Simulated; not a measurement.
## N on the 1x1 (100) surface of rock-salt TiC (cut with top plane C + Ti), one in a 1x1 cell, started at the site 'bridge C-Ti (span 2.2 Å)'

Host crystal: rock-salt TiC, a metal or without a clear band gap (PBE).

The numbers are results of PBE (plane waves to 420 eV, PAW), not measurements.

Set-up: 9 atoms, 6.6 Å thick at the start under the adsorbate (thin: gaps and levels are the slab's own); mesh 10x10x1; 0.1 eV smearing; dipole correction on; 4 atoms held, the rest relaxed; symmetry of the start imposed; no spin, no spin-orbit, no U, no dispersion correction. At the end it is bonded to C + 3 Ti. In PBE it is, or lies within 0.03 eV of, the lowest of the starts that converged.

```
Item                                                                                                                                                    Result
---------------------------------------------------------------------------------------------  ---------------------------------------------------------------
energy of the end state, in which the adsorbate paired with a surface C atom, against ½ N2(g)                                                          0.34 eV
work function of the top face                                                                                                                          6.89 eV
change of the work function                                                                                                                            2.44 eV
change of the step from the bottom to the top vacuum level, against the clean slab                                                                     2.29 eV
energy released by relaxation                                                                                                                          4.50 eV
height of the binding atom over the mean of the host atoms within 0.3 Å of the top one                                                                 1.218 Å
largest move of a host atom                                                                                                                             0.03 Å
note                                                                                           in the relaxation the adsorbate left its starting site by 0.6 Å
cost                                                                                                                             around 6 core-minutes (rough)
```

A negative adsorption energy means that the adsorbate is more stable on the surface than in its reference.
